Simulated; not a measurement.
A 71-atom cell of Ta vacancy + O on the N site in epsilon TaN, charge 0, off equilibrium (a step of a relaxation). Computed with PBE, PAW (plane waves to 420 eV). 4×4×4 Γ-centred k-points, no spin polarisation. The relaxation began from host sites. No random moves were made, so the site's symmetry is held.

```
71
Lattice="10.455 0.000 0.000 -5.227 9.054 0.000 0.000 0.000 8.764" Properties=species:S:1:pos:R:3 pbc="T T T"
Ta     0.000     3.028     1.464
Ta     2.611     1.492     1.438
O     -1.020     1.767     0.000
N      2.068    -0.003     0.000
N      1.570     2.739     0.000
Ta     0.000     0.000     3.015
Ta    -0.006     3.020     4.382
Ta     2.622     1.507     4.382
N     -1.022     1.770     2.905
N      2.046    -0.001     2.912
N      1.587     2.749     2.925
Ta     0.000     0.000     5.750
Ta     0.000     3.028     7.300
Ta     2.611     1.492     7.326
N     -1.022     1.770     5.860
N      2.046    -0.001     5.853
N      1.587     2.749     5.839
Ta    -2.624     4.545     0.000
Ta    -2.609     7.564     1.438
Ta    -0.001     6.032     1.460
N     -3.649     6.320     0.000
N     -0.574     4.525     0.000
N     -1.008     7.273     0.000
Ta    -2.619     4.537     2.921
Ta    -2.607     7.546     4.382
Ta     0.002     6.039     4.382
N     -3.643     6.311     2.919
N     -0.566     4.529     2.923
N     -1.022     7.279     2.917
Ta    -2.619     4.537     5.843
Ta    -2.609     7.564     7.326
Ta    -0.001     6.032     7.304
N     -3.643     6.311     5.845
N     -0.566     4.529     5.841
N     -1.022     7.279     5.847
Ta     5.237    -0.001     0.000
Ta     5.231     3.016     1.460
Ta     7.832     1.514     1.464
N      4.218     1.778     0.000
N      7.298     0.010     0.000
N      6.823     2.760     0.000
Ta     5.234     0.000     2.923
Ta     5.224     3.018     4.382
Ta     7.842     1.515     4.382
N      4.204     1.774     2.917
N      7.281     0.000     2.925
N      6.815     2.755     2.923
Ta     5.234     0.000     5.842
Ta     5.231     3.016     7.304
Ta     7.832     1.514     7.300
N      4.204     1.774     5.848
N      7.281     0.000     5.839
N      6.815     2.755     5.841
Ta     2.609     4.518     0.000
Ta     2.630     7.539     1.438
Ta     5.208     6.041     1.438
N      1.578     6.290     0.000
N      4.660     4.509     0.000
N      4.196     7.262     0.000
Ta     2.610     4.521     2.923
Ta     2.612     7.537     4.382
Ta     5.222     6.031     4.382
N      1.589     6.301     2.917
N      4.662     4.525     2.917
N      4.205     7.282     2.912
Ta     2.610     4.521     5.842
Ta     2.630     7.539     7.326
Ta     5.208     6.041     7.326
N      1.589     6.301     5.848
N      4.662     4.525     5.847
N      4.205     7.282     5.853
```

**Question.** Which atoms (counted from 1) feel the largest forces, and how much energy is released by the end of this relaxation?

**Answer.** 
| atom | Fx | Fy | Fz | size (eV/Å) |
|---|---|---|---|---|
| Ta6 | -0.01 | 0.01 | -0.41 | 0.41 |
| Ta12 | -0.01 | 0.01 | 0.41 | 0.41 |
| N9 | 0.06 | -0.10 | -0.09 | 0.15 |
| N15 | 0.06 | -0.10 | 0.09 | 0.15 |
| N27 | 0.04 | -0.06 | 0.11 | 0.13 |
| N33 | 0.04 | -0.06 | -0.11 | 0.13 |
Relaxation lowers the energy by 0.018 eV.
